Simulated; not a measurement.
# CdGeAs2: transverse stress against strain

CdGeAs2 (chalcopyrite, I-42d, 26.261 Å³/atom and stress up to 0.01 GPa in the relaxed cell, c along z) under a strain ε along a (axis x), the other axes held. PBE in a plane-wave DFT program (PAW, default set), 420 eV, 8×8×8 Γ-centred mesh, Fermi-Dirac smearing 0.05 eV; ions are relaxed, or left where forces stay under 0.02 eV/Å, within the symmetry of each cell. Against the start cell, which lies near the measured one, the relaxed cell differs by 6.1 % in volume and 2.4 % in c; the values below rest on it. Stress is positive for a compressed cell.

Here s stands for strain and y for stress zz.

| strain (%) | stress zz (GPa) |
|---|---|
| -3.00 | ? |
| -1.50 | 0.65 |
| -0.75 | 0.32 |
| 0.00 | 0.00 |
| 0.75 | -0.30 |
| 1.50 | -0.58 |

Problem. Fit y against s with a straight line, and predict the withheld value at s = -3.00.

Solution. Means: s 0, y 0.018. About the means, the sum of products is -2.3100 and the sum of squares of s is 5.6250; the slope is their ratio. Least squares gives y = 0.018 - 0.4107·s. Residuals (row less fit): 0.016, -0.006, -0.018, -0.010, 0.018; standard error 0.019 (degrees of freedom: 3). The slope gives the elastic constant C13 = 41.1 ± 0.8 GPa (± standard error of the fit, which holds the terms cut off). At the withheld row, y = 0.018 - 0.4107 × (-3.00) = 1.250 GPa. The calculation gives 1.38 GPa, 0.130 GPa above the prediction (6.6 % of the range of y, the withheld value included). The row lies outside the fitted rows, so this is an extrapolation. From the scatter of the fitted rows alone, a prediction at this place has a standard error of 0.031 GPa, so the miss is 4.2 times that.

A polynomial of degree 2 through the 8 other runs of the series gives 1.37 there, so most of the miss is curvature that the fit leaves out. Rows are the converged runs of the series near zero and its far end; series whose fitted rows scatter by over a few per cent of the range, as at a crossing or softening among them, aren't shown in this form, nor equations of state whose B0' disagrees with the runs' pressures. Most that stay on the fit to the last digits aren't either.
